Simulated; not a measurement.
Take Sn (space group I4_1/amd, No. 141; a = 5.947 Å, c = 3.212 Å) as the base.

Method: PBE/PAW, no SOC.

One change was made to it. Results:

The volume per atom falls by 9.10 Å³ (28.40 Å³ → 19.30 Å³); the c/a ratio increases by 0.013, from 0.540 to 0.553.

Q: Which change produced these results?
A. Sn → Pb
B. Sn → Si
C. Sn → Ga
D. Sn → Ge

A: D, Sn → Ge. For comparison, the volume per atom in the other runs: Sn → Ga gives 19.64 Å³; Sn → Pb gives 33.28 Å³; Sn → Si gives 15.35 Å³.

Swap products start from the parent's structure and symmetry; they can be hypothetical, and stability was not tested.
